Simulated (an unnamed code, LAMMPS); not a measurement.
**Si well of 16 atomic layers along [001] in random Si0.8Ge0.2, interfaces sharp**

Cell 16.58 × 16.58 × 54.95 Å, Si623Ge97, 720 atoms. Prepared with Tersoff's 1989 multicomponent potential (SiCGe.tersoff) (LAMMPS): minimisation. 

That structure was relaxed on with PBE, support functions at accuracy medium on the grid of 370 eV (unnamed code). Basis: localised support functions (accuracy medium) on a full density matrix. k-points: zone centre alone; occupations: Fermi-Dirac, 0.010 eV; spin polarisation not allowed. Scalar-relativistic, no spin-orbit coupling.

What does DFT change in the classical structure?

The energy falls by 0.2 meV an atom over 2 steps; atoms move by 0.008 Å root mean square, 0.02 Å at most. The cell is the same in both and held fixed, under tension (pressure -2.7 GPa with Tersoff's potential, -0.7 GPa with PBE), so changes of the lattice constants don't show. Forces of over 0.02 eV/Å remain on some atoms after these steps, so the shifts are those of a short relaxation, not of a tight PBE minimum.
```json
[
 {"quantity": "4-fold atoms (%)", "classical minimum": "100.0", "after DFT steps": "100.0"},
 {"quantity": "spread of bond angles (°)", "classical minimum": "0.8", "after DFT steps": "0.9"}
]
```
